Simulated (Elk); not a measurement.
Band structure of GaCo (P1, 2 atoms in the cell).

```yaml
crystal:
  lattice:
    - [2.84723, 0.00000, 0.00000]
    - [0.00000, 2.84723, 0.00000]
    - [0.00000, 0.00000, 2.84723]
  atoms:
    - { symbol: Ga, position: [0.50032, 0.49863, 0.50471] }
    - { symbol: Co, position: [0.99968, 0.00137, 0.99529], spin: 3.0 }
```
(The spins are starting values, not results.)

Computed with PBE, all-electron FP-LAPW, Elk's shipped species files, default APW+lo basis (Elk).

Settings: xctype = 20; spinpol = true; rgkmax = 7; stype = 3; swidth = 0.00367493 Ha; ngridk = 7 7 7; reducebf = 0.5; rmtscf = 0.9; bfcmt = [[0.0, 0.0, 0.0], [0.0, 0.0, -0.75]].

The starting cell comes from a database of computed structures (which also holds hypothetical and non-ambient phases and stackings), without a prior relaxation at this level. Its atoms were displaced at random from the sites of space group no. 221. The starting moments vanished: the run ended non-magnetic, which need not be the lowest state. Values depend on the basis (sphere radii, cutoffs, local orbitals), which need not be converged.

Levels in eV from the Fermi level, bands 11 to 18 of the first spin channel:
| point | 11 | 12 | 13 | 14 | 15 | 16 | 17 | 18 |
|---|---|---|---|---|---|---|---|---|
| Γ | -2.69 | -0.75 | -0.75 | -0.75 | 5.30 | 5.30 | 5.31 | 11.20 |
| X | -2.47 | -1.85 | -1.84 | -0.75 | 0.13 | 10.96 | 10.98 | 11.75 |
| M | -3.29 | -2.59 | -1.29 | -1.29 | -0.24 | 2.45 | 3.26 | 11.98 |
| R | -4.29 | -0.19 | -0.19 | 0.89 | 3.82 | 3.82 | 3.83 | 4.96 |

Bands cross the Fermi level along this path, so the cell is metallic at this level.

The net moment of the cell came out as 0.00 μB.
